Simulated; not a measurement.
The parent structure is Yb in the fcc (Cu type) structure (space group Fm-3m, No. 225).

```yaml
crystal:
  lattice:
    - [0.00000, 2.53459, 2.53459]
    - [2.53459, 0.00000, 2.53459]
    - [2.53459, 2.53459, 0.00000]
  atoms:
    - { symbol: Yb, position: [0.00000, 0.00000, 0.00000] }
```

Level of theory: PBEsol (PAW; 420 eV plane waves; no spin-orbit coupling).

For the base:

* **Pressure**: 0.0 GPa
* **Band gap**: zero

It is then changed as follows: an isotropic linear strain of −0.96 %, atoms relaxed at fixed cell.

Q: Predict the new pressure, energy relative to the base and band gap.

A: The pressure goes from zero to 0.6 GPa; the energy goes up by 1.8 meV/atom; the band gap is still zero.

The state of the 4f shell was not checked for lower solutions. No phonon test of stability was made. Starting moments died away, wholly or in part, for the base; another magnetic solution may exist. All final runs are without spin polarisation.
